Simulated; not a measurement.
Start from Sn in the diamond structure (space group Fd-3m, No. 227).

```yaml
crystal:
  lattice:
    - [0.00000, 3.28439, 3.28439]
    - [3.28439, 0.00000, 3.28439]
    - [3.28439, 3.28439, 0.00000]
  atoms:
    - { symbol: Sn, position: [0.50000, 0.50000, 0.50000] }
    - { symbol: Sn, position: [0.75000, 0.75000, 0.75000] }
```

Cartesian axes are those of the cell as printed.

Calculations: r2SCAN, PAW, 500 eV (scalar-relativistic without spin-orbit coupling), earlier PAW set.

Before the change:

The shortest interatomic distance is 5.375 bohr and the pressure is 0.0 GPa.

The change: the cell is compressed by 4.59 % along z with no lateral relaxation, atoms relaxed at fixed cell.

What does the calculation give for the energy relative to the base, shortest interatomic distance and pressure after the change?

The energy increases by 16 meV/atom; the shortest interatomic distance falls by 0.081 bohr, from 5.375 bohr to 5.294 bohr; the pressure (mean of the normal stresses, compression positive) goes from zero to 2.2 GPa.

The cells carry an imposed strain or load. Stability against distortions was not tested.
